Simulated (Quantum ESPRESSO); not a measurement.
# One base run on MgB₄ (Pnma, 20 atoms in the cell) and variants with one or more settings moved

```yaml
crystal:
  lattice:
    - [5.46948, 0.00000, 0.00000]
    - [0.00000, 4.37815, 0.00000]
    - [0.00000, 0.00000, 7.41297]
  atoms:
    - { symbol: Mg, position: [0.45380, 0.75000, 0.63907] }
    - { symbol: Mg, position: [0.54620, 0.25000, 0.36093] }
    - { symbol: Mg, position: [0.04620, 0.25000, 0.13907] }
    - { symbol: Mg, position: [0.95380, 0.75000, 0.86093] }
    - { symbol: B, position: [0.77837, 0.75000, 0.15271] }
    - { symbol: B, position: [0.22163, 0.25000, 0.84729] }
    - { symbol: B, position: [0.72163, 0.25000, 0.65271] }
    - { symbol: B, position: [0.27837, 0.75000, 0.34729] }
    - { symbol: B, position: [0.94691, 0.75000, 0.35260] }
    - { symbol: B, position: [0.05309, 0.25000, 0.64740] }
    - { symbol: B, position: [0.55309, 0.25000, 0.85260] }
    - { symbol: B, position: [0.44691, 0.75000, 0.14740] }
    - { symbol: B, position: [0.36690, 0.94200, 0.93716] }
    - { symbol: B, position: [0.63310, 0.05800, 0.06284] }
    - { symbol: B, position: [0.13310, 0.05800, 0.43716] }
    - { symbol: B, position: [0.86690, 0.94200, 0.56284] }
    - { symbol: B, position: [0.86690, 0.55800, 0.56284] }
    - { symbol: B, position: [0.13310, 0.44200, 0.43716] }
    - { symbol: B, position: [0.63310, 0.44200, 0.06284] }
    - { symbol: B, position: [0.36690, 0.55800, 0.93716] }
```

Base run A: PBEsol, GBRV 1.5 ultrasoft (PBESOL) pseudopotentials (Quantum ESPRESSO), self-consistent single point.

Its settings: ecutwfc = 40 Ry; ecutrho = 200 Ry; occupations = smearing; smearing = gauss; degauss = 0.000734986 Ry; potentials = {Mg: mg_pbesol_v1.4.uspp.F.UPF, B: b_pbesol_v1.4.uspp.F.UPF}; K_POINTS = automatic 4 5 3 1 1 1; conv_thr = 1e-09 Ry; mixing_beta = 0.4.

The starting cell comes from a database of computed structures (which also holds hypothetical and non-ambient phases and stackings), without a prior relaxation at this level. Another mesh or the band path of this cell gives a smaller gap, so this value is not converged in the mesh.

ΔF is the free energy per atom less that of run A. A dash stands where there is no value to compare (another energy zero or no entropy term, no result, no spin, no clean gap, or a mesh too coarse for one). Total energies depend on the potentials, the functional and any Hubbard or dispersion term, so they are compared only between runs that share all of them.

Run A gave: pressure (GPa) -0.57; largest force (eV/Å) 0.095; gap on the mesh (eV) 1.143; k-points 12.

Runs:
- B: K_POINTS: automatic 4 5 3 1 1 1 → automatic 3 3 2 1 1 1
- C: K_POINTS: automatic 4 5 3 1 1 1 → automatic 12 15 9 1 1 1
- D: ecutrho: 200 Ry → 400 Ry
- E: lattice scaled by 1.03; ecutwfc: 40 Ry → 24 Ry; ecutrho: 200 Ry → 120 Ry (the basis is far from complete at this cutoff, so much of the change in energy and pressure, which includes Pulay stress, is not due to the stretched lattice)
- F: nosym: default → true
- G: vdw_corr: default → grimme-d3; dftd3_version: default → 4; dftd3_threebody: default → true [PBEsol-D3(BJ) with three-body term]
- H: conv_thr: 1e-09 Ry → 1e-07 Ry
- I: K_POINTS: automatic 4 5 3 1 1 1 → gamma
- J: startingwfc: default → random

Q: What does run C change against A?

A: The free energy hardly moves (within 1 meV/atom), the pressure stays at -0.57 GPa, the largest force moves little (0.095 to 0.091 eV/Å) and the gap on the mesh goes from 1.143 to 0.463 eV.

Q: What does run G change against A?

A: The pressure goes from -0.57 to -3.51 GPa, the largest force hardly changes (0.095 to 0.094 eV/Å) and the gap on the mesh stays at 1.143 eV.

| run | ΔF (meV/atom) | pressure (GPa) | largest force (eV/Å) | gap on the mesh (eV) | k-points |
|---|---|---|---|---|---|
| A | 0.00 | -0.57 | 0.095 | 1.143 | 12 |
| B | -1.58 | -0.60 | 0.123 | 1.895 | 4 |
| C | 0.04 | -0.57 | 0.091 | 0.463 | 240 |
| D | -0.04 | -0.57 | 0.094 | 1.143 | 12 |
| E | 423.4 | -48.65 | 0.303 | 1.083 | 12 |
| F | 0.00 | -0.57 | 0.095 | 1.143 | 30 |
| G | – | -3.51 | 0.094 | 1.143 | 12 |
| H | 0.00 | -0.58 | 0.095 | 1.143 | 12 |
| I | 82.2 | 1.49 | 2.076 | – | 1 |
| J | 0.00 | -0.57 | 0.095 | 1.143 | 12 |
